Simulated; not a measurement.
O on the 1x1 (0001) surface of MoP (cut with top plane Mo), one in a 1x1 cell, energies for each (9.1 Å²). Energies are against ½ O2(g), without zero-point or thermal terms; each row is named by its start.

All values below come from PBE (plane waves to 420 eV, PAW).

Task: Which site binds most strongly?
A. over P at depth 1.4 Å
B. hollow Mo-Mo-Mo
C. top Mo

Result: A, over P at depth 1.4 Å. Adsorption energies: over P at depth 1.4 Å -3.67 eV; hollow Mo-Mo-Mo -3.48 eV; top Mo -2.86 eV.
